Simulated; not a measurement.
Consider a periodic stack without vacuum, TiAl (1 0 1) on corundum (0 0 1), half a monolayer of H at both interfaces (film strained to the substrate, started from cuts of the bulks and a machine-learned relaxation): substrate slab Al24O36, film Ti12Al12H2, surface cells [[-1, 1], [-1, -1]] and [[3, 0], [0, 1]], film strained by -2.9 and -1.7 %, outermost planes Al/Al and AlTi/AlTi as cut, which need not be the usual terminations and can put a slab off its formula. Its start:

```
CELL_PARAMETERS angstrom
      8.32900     0.00000     0.00091
      0.00000     4.80875     0.00226
     -0.34428    -0.58918    25.19883
ATOMIC_POSITIONS crystal
  Al 0.50380 0.51269 0.10693
  Al 0.00342 0.01264 0.10687
  Al 0.33447 0.00535 0.04411
  Al 0.83370 0.50454 0.04312
  Al 0.66991 0.01148 0.09589
  Al 0.16964 0.51117 0.09614
  Al 0.34028 0.02180 0.18062
  Al 0.84027 0.52200 0.18057
  O  0.15704 0.17457 0.06129
  O  0.65736 0.67466 0.06137
  O  0.50817 0.19050 0.06112
  O  0.00656 0.68947 0.06175
  O  0.51823 0.86203 0.14713
  O  0.01819 0.36142 0.14723
  O  0.82689 0.86533 0.14723
  O  0.32714 0.36466 0.14717
  O  0.67133 0.32647 0.14711
  O  0.17112 0.82664 0.14723
  O  0.84021 0.15666 0.06097
  O  0.33986 0.65657 0.06141
  Al 0.34469 0.03524 0.28722
  Al 0.84458 0.53525 0.28721
  Al 0.67452 0.02446 0.20028
  Al 0.17447 0.52445 0.20030
  Al 0.51055 0.53262 0.26707
  Al 0.01051 0.03264 0.26700
  Al 0.68057 0.04321 0.35394
  Al 0.18068 0.54361 0.35393
  O  0.49551 0.18100 0.23392
  O  0.99548 0.68105 0.23390
  O  0.34230 0.72287 0.23391
  O  0.84223 0.22301 0.23392
  O  0.35962 0.38679 0.32036
  O  0.85963 0.88676 0.32029
  O  0.66531 0.38603 0.32037
  O  0.16530 0.88595 0.32029
  O  0.51288 0.84483 0.32035
  O  0.01289 0.34507 0.32037
  O  0.18985 0.18190 0.23393
  O  0.68975 0.68172 0.23390
  Al 0.68378 0.05524 0.45836
  Al 0.18483 0.55631 0.45809
  Al 0.51452 0.54556 0.37373
  Al 0.01464 0.04600 0.37354
  Al 0.35088 0.05457 0.44755
  Al 0.85028 0.55421 0.44712
  Al 0.52012 0.56186 0.51165
  Al 0.01916 0.06199 0.50970
  O  0.83628 0.20486 0.40702
  O  0.33627 0.70609 0.40707
  O  0.68354 0.74094 0.40710
  O  0.18378 0.24082 0.40708
  O  0.19659 0.89210 0.49331
  O  0.69666 0.39244 0.49281
  O  0.51376 0.90925 0.49314
  O  0.01342 0.40942 0.49201
  O  0.34674 0.37772 0.49297
  O  0.84581 0.87663 0.49329
  O  0.52751 0.20218 0.40710
  O  0.02761 0.70363 0.40708
  Ti 0.28111 0.45608 0.64326
  Ti 0.61351 0.45749 0.63939
  Ti 0.94576 0.45441 0.64243
  Al 0.11223 0.95211 0.63580
  Al 0.44393 0.95552 0.63044
  Al 0.77950 0.95453 0.63045
  Ti 0.28226 0.12180 0.72789
  Ti 0.61474 0.12902 0.72537
  Ti 0.94746 0.12269 0.72787
  Al 0.11506 0.63114 0.73406
  Al 0.44984 0.63658 0.73220
  Al 0.78117 0.63633 0.73228
  Ti 0.28587 0.82309 0.82787
  Ti 0.61849 0.82760 0.82689
  Ti 0.95094 0.81981 0.82834
  Al 0.11784 0.31252 0.82284
  Al 0.45194 0.31462 0.82122
  Al 0.78554 0.31287 0.82158
  Ti 0.29146 0.49524 0.91325
  Ti 0.62392 0.49557 0.91132
  Ti 0.95626 0.49558 0.91530
  Al 0.12204 0.99820 0.92086
  Al 0.45699 0.99748 0.92303
  Al 0.78911 0.99669 0.92375
  H  0.11747 0.45778 0.59219
  H  0.13221 0.51131 0.96449
```

The start was prepared with a machine-learned potential, and the result is one local minimum, with the in-plane cell held and forces under 0.04 eV/Å; the film can end far from its bulk form.

Level of theory: PBE (plane waves to 420 eV, PAW). No spin–orbit coupling; the runs are not spin-polarised; PBE gaps are too small against experiment. Its k-point mesh 3×6×1, Fermi–Dirac width 0.05 eV.

Task: Predict the relaxed interface.

Result: With the in-plane cell held, the period is 23.52 Å and the gaps between the outermost planes at the two interfaces comes out as 1.53 and 1.41 Å. The Al–Al contacts across the interfaces within 1.22 times the sum of covalent radii is 6, mean 2.78 Å, the Al–Ti contacts across the interfaces within 1.22 times the sum of covalent radii is 6, mean 2.81 Å and the O–Ti contacts across the interfaces within 1.22 times the sum of covalent radii comes out as 2, mean 2.24 Å. The Al–O contacts across the interfaces within 1.22 times the sum of covalent radii is 1, mean 2.04 Å.
